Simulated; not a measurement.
Subject: the formation energy of the neutral nitrogen vacancy in Si3N4 (P6₃/m), in a form where one neighbouring Si has moved 0.8 Å off its site (by site count Si_i + V_N + V_Si, though no separate interstitial is present). Reaction: 24 Si3N4 (P6₃/m) → cell A + 1/2 N2 (gas).

Cell A: a supercell of 168 sites of Si3N4 (P6₃/m) with one empty N site amid 3 Si; one empty Si site amid 4 N; Si off the lattice sites (4 N at 1.69–2.09 Å); the closest two of these centres are 0.8 Å apart, the farthest 2.5 Å; an odd number of electrons; spin state with PBE: no moments, so the odd electron is spread evenly over both spins, and a state with an unpaired spin may lie lower; k-point mesh 2×2×2.
```yaml
crystal:
  lattice:
    - [15.32781, 0.00000, 0.00000]
    - [-7.66390, 13.27427, 0.00000]
    - [0.00000, 0.00000, 8.77883]
  atoms:
    - { symbol: Si, position: [0.11638, 0.41129, 0.24972] }
    - { symbol: Si, position: [0.38437, 0.08703, 0.08261] }
    - { symbol: Si, position: [0.20314, 0.11586, 0.08350] }
    - { symbol: Si, position: [0.29994, 0.37967, 0.26209] }
    - { symbol: Si, position: [0.08676, 0.20354, 0.24981] }
    - { symbol: Si, position: [0.41103, 0.29749, 0.08359] }
    - { symbol: N, position: [0.16614, 0.33209, 0.24839] }
    - { symbol: N, position: [0.33360, 0.16611, 0.08556] }
    - { symbol: N, position: [0.48803, 0.33391, 0.24883] }
    - { symbol: N, position: [0.01415, 0.16385, 0.08304] }
    - { symbol: N, position: [0.14872, 0.48372, 0.08313] }
    - { symbol: N, position: [0.35294, 0.01270, 0.24849] }
    - { symbol: N, position: [0.16413, 0.14888, 0.25027] }
    - { symbol: N, position: [0.33542, 0.35029, 0.08149] }
    - { symbol: Si, position: [0.11637, 0.41129, 0.58347] }
    - { symbol: Si, position: [0.37793, 0.07819, 0.41660] }
    - { symbol: Si, position: [0.20096, 0.11515, 0.41660] }
    - { symbol: Si, position: [0.29993, 0.37968, 0.57111] }
    - { symbol: Si, position: [0.08676, 0.20354, 0.58338] }
    - { symbol: Si, position: [0.44197, 0.27020, 0.41659] }
    - { symbol: N, position: [0.16614, 0.33209, 0.58481] }
    - { symbol: N, position: [0.33084, 0.16060, 0.41660] }
    - { symbol: N, position: [0.48803, 0.33391, 0.58435] }
    - { symbol: N, position: [0.01408, 0.16382, 0.41660] }
    - { symbol: N, position: [0.14892, 0.48348, 0.41660] }
    - { symbol: N, position: [0.35294, 0.01270, 0.58470] }
    - { symbol: N, position: [0.16413, 0.14888, 0.58292] }
    - { symbol: Si, position: [0.11566, 0.41155, 0.91660] }
    - { symbol: Si, position: [0.38437, 0.08703, 0.75058] }
    - { symbol: Si, position: [0.20314, 0.11586, 0.74970] }
    - { symbol: Si, position: [0.29728, 0.38413, 0.91660] }
    - { symbol: Si, position: [0.08701, 0.20278, 0.91660] }
    - { symbol: Si, position: [0.41103, 0.29749, 0.74960] }
    - { symbol: N, position: [0.16621, 0.33236, 0.91660] }
    - { symbol: N, position: [0.33360, 0.16611, 0.74763] }
    - { symbol: N, position: [0.48445, 0.33378, 0.91659] }
    - { symbol: N, position: [0.01415, 0.16385, 0.75015] }
    - { symbol: N, position: [0.14872, 0.48372, 0.75006] }
    - { symbol: N, position: [0.35158, 0.01483, 0.91660] }
    - { symbol: N, position: [0.16419, 0.14835, 0.91660] }
    - { symbol: N, position: [0.33542, 0.35029, 0.75170] }
    - { symbol: Si, position: [0.11596, 0.91233, 0.24965] }
    - { symbol: Si, position: [0.38340, 0.58512, 0.08452] }
    - { symbol: Si, position: [0.20266, 0.61431, 0.08315] }
    - { symbol: Si, position: [0.29596, 0.88071, 0.24909] }
    - { symbol: Si, position: [0.08749, 0.70228, 0.24989] }
    - { symbol: Si, position: [0.41199, 0.79485, 0.08304] }
    - { symbol: N, position: [0.16651, 0.83270, 0.24983] }
    - { symbol: N, position: [0.33274, 0.66532, 0.08345] }
    - { symbol: N, position: [0.48391, 0.83427, 0.24991] }
    - { symbol: N, position: [0.01557, 0.66551, 0.08313] }
    - { symbol: N, position: [0.15125, 0.98477, 0.08355] }
    - { symbol: N, position: [0.35064, 0.51418, 0.25089] }
    - { symbol: N, position: [0.16468, 0.64886, 0.24997] }
    - { symbol: N, position: [0.33431, 0.84835, 0.08251] }
    - { symbol: Si, position: [0.11596, 0.91233, 0.58354] }
    - { symbol: Si, position: [0.38382, 0.58545, 0.41660] }
    - { symbol: Si, position: [0.20265, 0.61404, 0.41660] }
    - { symbol: Si, position: [0.29596, 0.88071, 0.58410] }
    - { symbol: Si, position: [0.08749, 0.70228, 0.58331] }
    - { symbol: Si, position: [0.41191, 0.79472, 0.41660] }
    - { symbol: N, position: [0.16651, 0.83270, 0.58336] }
    - { symbol: N, position: [0.33273, 0.66532, 0.41660] }
    - { symbol: N, position: [0.48391, 0.83427, 0.58328] }
    - { symbol: N, position: [0.01553, 0.66536, 0.41660] }
    - { symbol: N, position: [0.15139, 0.98444, 0.41660] }
    - { symbol: N, position: [0.35064, 0.51418, 0.58231] }
    - { symbol: N, position: [0.16468, 0.64886, 0.58322] }
    - { symbol: N, position: [0.33406, 0.84817, 0.41660] }
    - { symbol: Si, position: [0.11629, 0.91285, 0.91660] }
    - { symbol: Si, position: [0.38340, 0.58513, 0.74868] }
    - { symbol: Si, position: [0.20266, 0.61432, 0.75004] }
    - { symbol: Si, position: [0.29681, 0.88312, 0.91660] }
    - { symbol: Si, position: [0.08786, 0.70283, 0.91660] }
    - { symbol: Si, position: [0.41199, 0.79485, 0.75015] }
    - { symbol: N, position: [0.16685, 0.83326, 0.91660] }
    - { symbol: N, position: [0.33274, 0.66533, 0.74975] }
    - { symbol: N, position: [0.48412, 0.83421, 0.91660] }
    - { symbol: N, position: [0.01557, 0.66551, 0.75006] }
    - { symbol: N, position: [0.15125, 0.98477, 0.74964] }
    - { symbol: N, position: [0.34947, 0.51506, 0.91660] }
    - { symbol: N, position: [0.16463, 0.64895, 0.91660] }
    - { symbol: N, position: [0.33431, 0.84835, 0.75068] }
    - { symbol: Si, position: [0.61915, 0.41681, 0.24837] }
    - { symbol: Si, position: [0.88325, 0.08794, 0.08337] }
    - { symbol: Si, position: [0.70118, 0.11574, 0.08367] }
    - { symbol: Si, position: [0.79922, 0.38672, 0.24996] }
    - { symbol: Si, position: [0.58831, 0.20738, 0.24668] }
    - { symbol: Si, position: [0.91245, 0.29727, 0.08342] }
    - { symbol: N, position: [0.66874, 0.33624, 0.25004] }
    - { symbol: N, position: [0.83142, 0.16701, 0.08437] }
    - { symbol: N, position: [0.98420, 0.33474, 0.24986] }
    - { symbol: N, position: [0.51523, 0.16638, 0.08302] }
    - { symbol: N, position: [0.64975, 0.48681, 0.08209] }
    - { symbol: N, position: [0.84855, 0.01585, 0.24992] }
    - { symbol: N, position: [0.66079, 0.14908, 0.25194] }
    - { symbol: N, position: [0.83535, 0.35163, 0.08316] }
    - { symbol: Si, position: [0.61915, 0.41681, 0.58482] }
    - { symbol: Si, position: [0.88338, 0.08781, 0.41660] }
    - { symbol: Si, position: [0.70185, 0.11572, 0.41660] }
    - { symbol: Si, position: [0.79922, 0.38672, 0.58323] }
    - { symbol: Si, position: [0.58831, 0.20738, 0.58651] }
    - { symbol: Si, position: [0.91288, 0.29738, 0.41660] }
    - { symbol: N, position: [0.66874, 0.33624, 0.58315] }
    - { symbol: N, position: [0.83178, 0.16707, 0.41660] }
    - { symbol: N, position: [0.98420, 0.33474, 0.58333] }
    - { symbol: N, position: [0.50941, 0.18057, 0.41660] }
    - { symbol: N, position: [0.65131, 0.48705, 0.41659] }
    - { symbol: N, position: [0.84855, 0.01585, 0.58327] }
    - { symbol: N, position: [0.66079, 0.14908, 0.58125] }
    - { symbol: N, position: [0.83595, 0.35196, 0.41660] }
    - { symbol: Si, position: [0.61444, 0.41307, 0.91659] }
    - { symbol: Si, position: [0.88325, 0.08794, 0.74982] }
    - { symbol: Si, position: [0.70118, 0.11574, 0.74952] }
    - { symbol: Si, position: [0.79747, 0.38593, 0.91660] }
    - { symbol: Si, position: [0.58750, 0.20491, 0.91660] }
    - { symbol: Si, position: [0.91245, 0.29727, 0.74977] }
    - { symbol: N, position: [0.66700, 0.33488, 0.91660] }
    - { symbol: N, position: [0.83142, 0.16701, 0.74882] }
    - { symbol: N, position: [0.98394, 0.33424, 0.91660] }
    - { symbol: N, position: [0.51523, 0.16638, 0.75017] }
    - { symbol: N, position: [0.64975, 0.48681, 0.75110] }
    - { symbol: N, position: [0.84833, 0.01600, 0.91660] }
    - { symbol: N, position: [0.66381, 0.15036, 0.91660] }
    - { symbol: N, position: [0.83535, 0.35163, 0.75004] }
    - { symbol: Si, position: [0.61455, 0.91252, 0.24995] }
    - { symbol: Si, position: [0.88479, 0.58910, 0.08296] }
    - { symbol: Si, position: [0.70377, 0.61812, 0.08283] }
    - { symbol: Si, position: [0.79627, 0.88521, 0.24986] }
    - { symbol: Si, position: [0.58658, 0.70343, 0.24988] }
    - { symbol: Si, position: [0.91289, 0.79874, 0.08315] }
    - { symbol: N, position: [0.66614, 0.83393, 0.24969] }
    - { symbol: N, position: [0.83390, 0.66837, 0.08316] }
    - { symbol: N, position: [0.98499, 0.83661, 0.24991] }
    - { symbol: N, position: [0.51493, 0.66503, 0.08323] }
    - { symbol: N, position: [0.64769, 0.98506, 0.08354] }
    - { symbol: N, position: [0.85053, 0.51712, 0.24988] }
    - { symbol: N, position: [0.66566, 0.65137, 0.24983] }
    - { symbol: N, position: [0.83503, 0.85172, 0.08319] }
    - { symbol: Si, position: [0.61455, 0.91252, 0.58324] }
    - { symbol: Si, position: [0.88479, 0.58928, 0.41660] }
    - { symbol: Si, position: [0.70399, 0.61826, 0.41660] }
    - { symbol: Si, position: [0.79627, 0.88521, 0.58334] }
    - { symbol: Si, position: [0.58658, 0.70343, 0.58332] }
    - { symbol: Si, position: [0.91292, 0.79885, 0.41660] }
    - { symbol: N, position: [0.66614, 0.83393, 0.58350] }
    - { symbol: N, position: [0.83407, 0.66860, 0.41660] }
    - { symbol: N, position: [0.98499, 0.83661, 0.58329] }
    - { symbol: N, position: [0.51534, 0.66570, 0.41660] }
    - { symbol: N, position: [0.64806, 0.98494, 0.41660] }
    - { symbol: N, position: [0.85053, 0.51712, 0.58331] }
    - { symbol: N, position: [0.66566, 0.65137, 0.58336] }
    - { symbol: N, position: [0.83496, 0.85168, 0.41660] }
    - { symbol: Si, position: [0.61465, 0.91288, 0.91660] }
    - { symbol: Si, position: [0.88479, 0.58910, 0.75023] }
    - { symbol: Si, position: [0.70377, 0.61812, 0.75036] }
    - { symbol: Si, position: [0.79623, 0.88529, 0.91660] }
    - { symbol: Si, position: [0.58643, 0.70363, 0.91660] }
    - { symbol: Si, position: [0.91289, 0.79874, 0.75004] }
    - { symbol: N, position: [0.66609, 0.83413, 0.91660] }
    - { symbol: N, position: [0.83390, 0.66836, 0.75003] }
    - { symbol: N, position: [0.98514, 0.83669, 0.91660] }
    - { symbol: N, position: [0.51493, 0.66503, 0.74996] }
    - { symbol: N, position: [0.64769, 0.98506, 0.74965] }
    - { symbol: N, position: [0.85028, 0.51671, 0.91660] }
    - { symbol: N, position: [0.66575, 0.65190, 0.91660] }
    - { symbol: N, position: [0.83503, 0.85172, 0.75000] }
```

Reference: Si3N4 (P6₃/m), 168 atoms in the cell, the relaxed perfect crystal repeated, atoms not moved again, k-point mesh 2×2×2 on the run's own vectors.

Reference: an isolated N2 molecule (singlet) in a box of 11 × 11 × 13 Å.

Computed with an electronic-structure code (plane waves, PAW), the program's default PAW set, cutoff 420 eV, 500 eV for r2SCAN. The structures are at rest with PBE, within the held lattices; other levels are single points on them. Neutral cells; Fermi-Dirac smearing of at most 0.05 eV in the solids, energies taken to zero width. The lattices are those relaxed with PBE, so at other levels the solids can be strained, which adds to the spread. Larger cells are relaxed from a start prepared with the learned potential CHGNet, on a coarser mesh till forces fall under 0.03 eV/Å, which some starts already meet. A dispersion term (D3(BJ), or D4 for r2SCAN) was computed beside these levels and is taken off wherever the name lacks it. Nuclei at rest; no vibrational terms. The structures are the rest points that the relaxations reached, not proven lowest. No correction for cell size. Mesh and cell size may move defect energies by 0.1 eV or more. The value holds for the reservoirs listed; other chemical potentials shift it. Cell A has symmetry Pm within 0.02 Å and got no random move, so less symmetric positions, which may lie lower, weren't tried.

**Question.** What value does PBE give?

**Answer.** 6.17 eV, for 24 Si3N4 (P6₃/m) → cell A + 1/2 N2 (gas).

**Question.** List the value at the remaining levels and say how far they part.

**Answer.** 
| Method | value (eV) | less PBE |
|---|---|---|
| r2SCAN | 7.09 | 0.92 |

The levels shown span 0.92 eV, from PBE (6.17) to r2SCAN (7.09).

The program is a quantum-chemistry and plane-wave code.
